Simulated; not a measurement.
monolayer 1H MoTe2 under biaxial strain, atoms relaxed at each strain; no spin-orbit coupling. Depth of the valence edge below the vacuum level, read on the runs' k-meshes; the valley that forms the edge may change with strain.

These are PBE (plane waves to 420 eV, PAW) values and carry that method's errors.

```
run   strain (%)  valence edge below vacuum (eV)
----  ----------  ------------------------------
-4 %          -4                            4.67
-2 %          -2                            4.78
+0 %           0                            4.87
+2 %           2                            4.96
+4 %           4                               ?
+6 %           6                            5.03
```

**Question.** Fit a straight line y = a·x + b by least squares to the 5 complete rows (x: strain (%); y: valence edge below vacuum (eV)).

**Answer.** the means are x̄ = 0.40 and ȳ = 4.8620; Σ(x − x̄)² = 59.200 and Σ(x − x̄)(y − ȳ) = 2.1360, so a = 0.036 and b = ȳ − a·x̄ = 4.848. The largest residual is 0.040. The fitted line lowers the edge by 0.036 eV on the absolute scale for each 1 % of biaxial strain; this is an average over the range, not a constant rate.

**Question.** What does the line predict for the withheld row, +4 %, and what did the calculation give?

**Answer.** the line gives 4.99; the calculation gave 5.07, a miss of 0.08, larger than any residual of the fitted rows. The depth doesn't follow one line: it grows up to +4 % and is smaller again at +6 %, and the +6 % row flattens the fit.
